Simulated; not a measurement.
Unnamed-code run on KVF₃ (P4mm, 5 atoms in the cell): self-consistent single point.

Level of theory: LDA (PW92), default PAW files made with PBE (plane waves; the unnamed code).

```yaml
crystal:
  lattice:
    - [4.15001, 0.00000, 0.00000]
    - [0.00000, 4.15001, 0.00000]
    - [0.00000, 0.00000, 4.15001]
  atoms:
    - { symbol: K, position: [0.00000, 0.00000, 0.01205] }
    - { symbol: V, position: [0.50000, 0.50000, 0.50000], spin: 2.0 }
    - { symbol: F, position: [0.00000, 0.50000, 0.50000] }
    - { symbol: F, position: [0.50000, 0.00000, 0.50000] }
    - { symbol: F, position: [0.50000, 0.50000, 0.00000] }
```
(The spins are starting values, not results.)

Reference input (self-consistent single point, DFT, LDA (PW92), plane waves, default PAW files made with PBE): basis.ecutwfc = 420 eV; kpoints.mp_grid.grid = 6 6 6; hamiltonian.xc = lda; hamiltonian.pseudopotentials = {kind: paw} (the program's default PAW files); magnetization.spin_polarized = true; scf.occupations.method = fermi_dirac; scf.occupations.width = 0.01 eV. This run's input differs from it in these lines:

```diff
@@ -26,3 +26,3 @@
     method: fermi_dirac
-    width: 0.01
+    width: 0.5
 output:
```

The program printed (abridged):

```
SCF iter   1: F=—  HF=-6748.873022 eV  |F-HF|=—  |Δ(HF+E_count)|=         —  Δρ=1.33e-1 (↑1.33e-1 ↓1.00e-1)  dr2=3.38e1  dr2_m=5.86e-1  M=2.446 μB ∫|m|=2.526 μB  β_m=0.30  ethr=3.10e-3  ⟨swp⟩=6.1  Hψ=10478  notcnv=0
Mixer restart at iter 1: flushing history
all-band conjugate gradients solve this SCF's bands
preconditioner: auto → Kerker (q_TF=auto, 2.507 Å⁻¹)
spin=Collinear: Kerker preconditioning applied to the charge; magnetization (m = ρ↑ − ρ↓) channel mixes plain (no charge-response kernel on spin).
   [... lines left out ...]
SCF iter  11: F=—  HF=-6743.064805 eV  |F-HF|=—  |Δ(HF+E_count)|=   4.18e-7  Δρ=6.95e-6 (↑6.95e-6 ↓6.82e-6)  dr2=1.34e-7  dr2_m=5.62e-9  M=2.258 μB ∫|m|=2.282 μB  β_m=0.93  ethr=6.66e-9  ⟨swp⟩=2.2  Hψ=3531  notcnv=0
SCF iter  12: F=-6743.064805 eV  HF=-6743.064805 eV  |F-HF|=4.07e-9  |Δ(HF+E_count)|=   8.40e-8  Δρ=1.63e-6 (↑1.63e-6 ↓1.58e-6)  dr2=6.66e-9  dr2_m=8.50e-12  M=2.258 μB ∫|m|=2.282 μB  ethr=2.33e-10  ⟨swp⟩=2.4  Hψ=8484  notcnv=0
SCF 1 converged in 12 iterations: F = -6743.064805 eV  dr2 = 6.66e-9
Crystal: 5 atoms, lattice volume = 71.474 Å³
Initial density: read from a saved state, or passed on in memory by an earlier SCF of this step, an earlier step, the calling program or the single point that …
Starting moments: Σ|m| = 2 μB on 1 of 5 sites; this step starts from the density that it was given
Initial wavefunctions: those read from a saved state, or passed on in memory by an earlier step or the calling program
iter 1 solved again at ethr=1.55e-11 eV; its pass at ethr=2.33e-6 eV (dr2=6.66e-9 eV) is discarded
SCF iter   1: F=—  HF=-6743.064805 eV  |F-HF|=—  |Δ(HF+E_count)|=         —  Δρ=1.63e-6 (↑1.63e-6 ↓1.58e-6)  dr2=6.66e-9  dr2_m=8.50e-12  M=2.258 μB ∫|m|=2.282 μB  ethr=1.55e-11  ⟨swp⟩=1.0  Hψ=11491  notcnv=0
   [... lines left out ...]
preconditioner: auto → Kerker (q_TF=auto, 2.507 Å⁻¹)
spin=Collinear: Kerker preconditioning applied to the charge; magnetization (m = ρ↑ − ρ↓) channel mixes plain (no charge-response kernel on spin).
Absolute magnetization: 2.2853 μB (∫|ρ↑−ρ↓|, with the PAW one-centre terms)
Free energy (F): -6743.064805 eV
Fermi energy:    8.843732 eV
   [... lines left out ...]
  atom   5  F     -0.00000000     0.00000000     0.01165545
--- Stress (GPa, compression-positive) ---
       -5.772228       0.000000      -0.000000
        0.000000      -5.772228       0.000000
        0.000000       0.000000      -5.774403
  P = ⅓ Tr σ = -5.7730 GPa (-57.730 kbar)
  The stress holds the Pulay correction. Without it, at fixed plane waves, as pw.x and ABINIT print it: P = -6.4970 GPa
```

The run converged in 15 iterations. Against the reference run the free energy falls by 141 meV/atom, the pressure goes from -6.85 to -5.77 GPa, the largest force moves little (0.040 to 0.043 eV/Å) and the size of the net moment goes from 0.60 to 0.45 μB/atom.

The starting cell comes from a database of computed structures (which also holds hypothetical and non-ambient phases and stackings), without a prior relaxation at this level. Its lattice was rescaled by up to half a per cent. One atom was moved a little off its site on purpose. With one magnetic atom in the cell only a parallel order is possible. With a pressure of about -6 GPa the cell is away from its equilibrium volume at this level. The unnamed code's pressure includes its estimate of the finite-basis (Pulay) stress. Without the estimate this run gives -6.50 GPa.

Cost on one core of a shared machine: roughly 60 s.

Keys are those of the unnamed code.
